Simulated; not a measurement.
## BeS: energy against strain

BeS (zinc blende, F-43m, 14.492 Å³/atom at rest) under an equal strain ε in the (111) plane with the normal axis free, as in a coherent film. PBE in a plane-wave DFT program (PAW, default set), 420 eV, 12×12×12 Γ-centred mesh, Fermi-Dirac smearing 0.05 eV; ions are relaxed within the symmetry of each cell.

Here s stands for strain and y for E less E0.

| strain (%) | E less E0 (meV/atom) |
|---|---|
| -2.50 | ? |
| -1.25 | 3.29 |
| -0.83 | 1.43 |
| -0.42 | 0.36 |
| 0.00 | 0.00 |
| 0.42 | 0.36 |
| 0.83 | 1.39 |
| 1.25 | 3.12 |

Fit y of the 7 rows that show it with a parabola. Least squares gives y = -0.002 - 0.0506·s + 2.0520·s². Residuals (row less fit): 0.022, -0.024, -0.021, 0.002, 0.021, 0.020, -0.021; standard error 0.027 (degrees of freedom: 4). Twice the quadratic coefficient over the volume, 2 × 2.0520 meV × 10⁴ × 0.1602 / 14.492 Å³, is twice the biaxial elastic modulus of this plane = 454 ± 4 GPa.

Task: Estimate the missing y (s = -2.50); what did the run itself give?

Result: y = -0.002 - 0.0506 × (-2.50) + 2.0520 × (-2.50)² = 12.949 meV/atom. The calculation gives 13.52 meV/atom, 0.571 meV/atom above the prediction (4.2 % of the range of y in the table). The row lies outside the fitted rows, so this is an extrapolation. From the scatter of the fitted rows alone, a prediction at this place has a standard error of 0.102 meV/atom, so the miss is 5.6 times that.

One order more, fitted to all 13 runs of the series, follows each within 0.01, so the miss is the next term of a smooth law. Rows are the converged runs of the series near zero and its far end; series whose fitted rows scatter by over a few per cent of the range, as at a crossing or softening among them, aren't shown in this form. Most that stay on the fit to the last digits aren't either.
